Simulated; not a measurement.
For Ca2ZnN2 (I4/mmm, No. 139), PBEsol (PAW) gives:

lattice constant a: 3.545 Å
c axis length: 12.428 Å
bulk modulus: 86.2 GPa
cohesive energy: 4.13 eV/atom
band gap: 0.66 eV

Q: What does r²SCAN (PAW) give for the same quantities?

A: 
- lattice constant a: 3.572 Å (grows by 0.8 %)
- lattice parameter c: 12.500 Å (increases by 0.6 %)
- bulk modulus: 86.7 GPa (rises by 0.6 %)
- cohesive energy: 3.91 eV/atom (drops by 0.22 eV/atom)
- band gap: 1.01 eV (grows by 0.35 eV)

For comparison: band gap 1.6 eV (measured, temperature not stated, no zero-point or thermal correction; as tabulated in Kumar and Gautam (2023), arXiv:2209.12458).

Changes are worked out from the printed values.

Unless a cell is named, each level is at its own relaxed cell (PBEsol 15.62, r²SCAN 15.95 Å³/atom).

Density-functional gaps are differences of (generalised) Kohn–Sham levels.

Caveats: the bulk modulus is −V dP/dV from two relaxed cells at ±2 % in volume (PBEsol, r²SCAN). The program's density-functional and Hartree–Fock values are scalar-relativistic unless marked +SOC, with PAW data made under PBE.
